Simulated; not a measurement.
This input is the reference run, MgTe in the zinc blende structure (space group F-43m, No. 216), computed with plane-wave PAW DFT at the PBEsol level (420 eV), without spin-orbit coupling:

Input:
```yaml
crystal:
  lattice:
    - [0, 3.2196470515, 3.2196470515]
    - [3.2196470515, 0, 3.2196470515]
    - [3.2196470515, 3.2196470515, 0]
  atoms:
    - { symbol: Mg, position: [0, 0, 0] }
    - { symbol: Te, position: [0.25, 0.25, 0.25] }
basis: { ecutwfc: 420, ecutrho_ratio: 4, xc_grid: 2, fft_grid_basis: typed }
kpoints: { mp_grid: { grid: [9, 9, 9] } }
hamiltonian:
  xc: pbesol
  dispersion: none
  pseudopotentials: { kind: paw }
scf: { occupations: { method: fermi_dirac, width: 0.05 }, convergence: { dr2_threshold: 0.0000000002 } }
output: { forces: true, stress: true }
checkpoint: { write: state.ck, write_every: 1000 }
```

**Question.** Write the input for this change: tensile biaxial strain of 0.42 % in the plane normal to [111], as in epitaxy on a mismatched substrate; the out-of-plane cell vector and the atoms relax.

**Answer.** 
Input:
```yaml
crystal:
  lattice:
    - [4.5723922541, 0, 0]
    - [2.286196127, 3.9598078481, 0]
    - [2.286196127, -1.3199359494, 3.7099209546]
  atoms:
    - { symbol: Mg, position: [0, 0, 0] }
    - { symbol: Te, position: [0.5, 0.25, 0.75] }
basis: { ecutwfc: 420, ecutrho_ratio: 4, xc_grid: 2, fft_grid_basis: typed }
kpoints: { mp_grid: { grid: [9, 9, 9] } }
hamiltonian:
  xc: pbesol
  dispersion: none
  pseudopotentials: { kind: paw }
scf: { occupations: { method: fermi_dirac, width: 0.05 } }
relax: { f_tol: 0.005, max_steps: 50, cell: { stress_tol: 0.01, fix: [a, b, gamma] } }
output: { forces: true, stress: true }
checkpoint: { write: state.ck, write_every: 1000 }
```
This is the input that was run; other choices of cell and start would serve too.

No phonon test of stability was made.
